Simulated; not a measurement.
MnSi, response to strain

Take MnSi (space group P2_13, No. 198; ferromagnetic) as the base.

```
MnSi
1.0
    4.51764     0.00000     0.00000
    0.00000     4.51764     0.00000
    0.00000     0.00000     4.51764
Mn Si
4 4
Direct
  0.13644   0.13644   0.13644
  0.63644   0.36356   0.86356
  0.86356   0.63644   0.36356
  0.36356   0.86356   0.63644
  0.84518   0.84518   0.84518
  0.34518   0.65482   0.15482
  0.15482   0.34518   0.65482
  0.65482   0.15482   0.34518
```

Cartesian axes are those of the cell as printed.

Strains are applied to the cell and any free atomic positions relax; under biaxial strain the out-of-plane vector relaxes too; under stress the whole cell relaxes.

Calculations: DFT with PBE, PAW potentials and a 420 eV plane-wave cutoff, no spin-orbit coupling.

Notes on the quantities. energy relative to the base: free energy F.

| change | space group | volume per atom | energy relative to the base |
|---|---|---|---|
| base | P2_13 (No. 198) | 11.53 Å³ | 0 meV/atom |
| biaxial strain −2.07 %, plane normal [110], relaxed out of plane | P2_1 (No. 4) | ? | +14 meV/atom |
| biaxial strain +0.75 %, plane normal [110], relaxed out of plane | P2_1 (No. 4) | 11.65 Å³ | ? |
| uniaxial strain ε_yy = −3.79 % | P2_12_12_1 (No. 19) | 11.09 Å³ | ? |
| uniaxial strain ε_yy = −2.45 % | P2_12_12_1 (No. 19) | 11.24 Å³ | +8.9 meV/atom |
| uniaxial strain ε_zz = −3.51 % | P2_12_12_1 (No. 19) | 11.12 Å³ | ? |
| uniaxial stress, 0.5 GPa compression along z | P2_12_12_1 (No. 19) | 11.52 Å³ | 0.0 meV/atom |

Q: What belongs in the blanks?

A: 
- biaxial strain −2.07 %, plane normal [110], relaxed out of plane, volume per atom: 11.19 Å³
- biaxial strain +0.75 %, plane normal [110], relaxed out of plane, energy relative to the base: +1.8 meV/atom
- uniaxial strain ε_yy = −3.79 %, energy relative to the base: +22 meV/atom
- uniaxial strain ε_zz = −3.51 %, energy relative to the base: +19 meV/atom

Other magnetic orders, which the real material may have, were not ruled out. Without a gap, meshes like the base's 10×10×10 leave anisotropic stresses uncertain by several tenths of a GPa, and small strain energies with them. Stability under load was not tested beyond the relaxation.
